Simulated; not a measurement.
## Response to strain in ZnSe

The parent structure is ZnSe in the zinc blende structure (space group F-43m, No. 216; a = 5.568 Å).

Strains are applied to the cell and any free atomic positions relax.

The values are results of LDA (PAW; 420 eV plane waves; no spin-orbit coupling), not measurements.

Notes on the quantities. hole mass: degenerate bands, along [100].

```json
[
 {"change": "base", "electron mass": "0.090 mₑ (at Γ)", "shortest interatomic distance": "4.556 bohr", "pressure": "0.0 kbar", "hole mass": "0.094, 0.55, 0.55 mₑ (at Γ)"},
 {"change": "isotropic strain −2.00 %", "electron mass": "0.10 mₑ (at Γ)", "shortest interatomic distance": "4.465 bohr", "pressure": "49.8 kbar", "hole mass": "0.11, 0.51, 0.51 mₑ (at Γ)"},
 {"change": "isotropic strain −1.00 %", "electron mass": "0.096 mₑ (at Γ)", "shortest interatomic distance": "4.510 bohr", "pressure": "23.1 kbar", "hole mass": "0.10, 0.53, 0.53 mₑ (at Γ)"},
 {"change": "isotropic strain −0.50 %", "electron mass": "0.093 mₑ (at Γ)", "shortest interatomic distance": "4.533 bohr", "pressure": "11.1 kbar", "hole mass": "0.098, 0.54, 0.54 mₑ (at Γ)"},
 {"change": "isotropic strain +0.50 %", "electron mass": "0.087 mₑ (at Γ)", "shortest interatomic distance": "4.579 bohr", "pressure": "-10.4 kbar", "hole mass": "0.091, 0.56, 0.56 mₑ (at Γ)"},
 {"change": "isotropic strain +1.50 %", "electron mass": "0.081 mₑ (at Γ)", "shortest interatomic distance": "4.624 bohr", "pressure": "-29.0 kbar", "hole mass": "0.084, 0.59, 0.59 mₑ (at Γ)"},
 {"change": "isotropic strain +2.00 %", "electron mass": "0.077 mₑ (at Γ)", "shortest interatomic distance": "4.647 bohr", "pressure": "-37.2 kbar", "hole mass": "0.081, 0.60, 0.60 mₑ (at Γ)"},
 {"change": "isotropic strain +2.50 %", "electron mass": "0.074 mₑ (at Γ)", "shortest interatomic distance": "4.670 bohr", "pressure": "-44.9 kbar", "hole mass": "0.077, 0.60, 0.60 mₑ (at Γ)"},
 {"change": "isotropic strain +3.00 %", "electron mass": "0.071 mₑ (at Γ)", "shortest interatomic distance": "4.692 bohr", "pressure": "-52.0 kbar", "hole mass": "0.074, 0.62, 0.62 mₑ (at Γ)"}
]
```

The levels and masses belong to the bands next to the band gap. Effective masses come from finite differences of ±0.01 Å⁻¹. Whether these cells are dynamically stable was not tested.
